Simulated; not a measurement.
Given:

```yaml
crystal:
  lattice:
    - [1.25012, 0.72176, 3.25317]
    - [-1.25012, 0.72176, 3.25317]
    - [0.00000, -1.44352, 3.25317]
  atoms:
    - { symbol: B, position: [0.66652, 0.66652, 0.66652] }
    - { symbol: N, position: [0.33348, 0.33348, 0.33348] }
```

No spin polarisation.

The values are results of r2SCAN+rVV10, PAW, 500 eV (no spin-orbit coupling), not measurements. Γ-centred 15×15×15 mesh, Fermi–Dirac width 0.05 eV.

Question: Predict the band gap and gap character.

Answer: The band gap is 4.63 eV. The gap character (in this cell's own zone, which can be folded) comes out as indirect, H₀–L (23 % along) → F.

No phonon test of stability was made. The cell was made from BN in the h-BN type structure (space group P6_3/mmc, No. 194; layered, stacked along the Cartesian z axis) by this change: the layers are restacked (one layer a cell, next layer shifted by a/√3 one way, start R3m; a/√3 is a third of the long diagonal of a hexagonal layer's cell, and shifts in brackets are in units of the in-plane vectors) and relaxed.
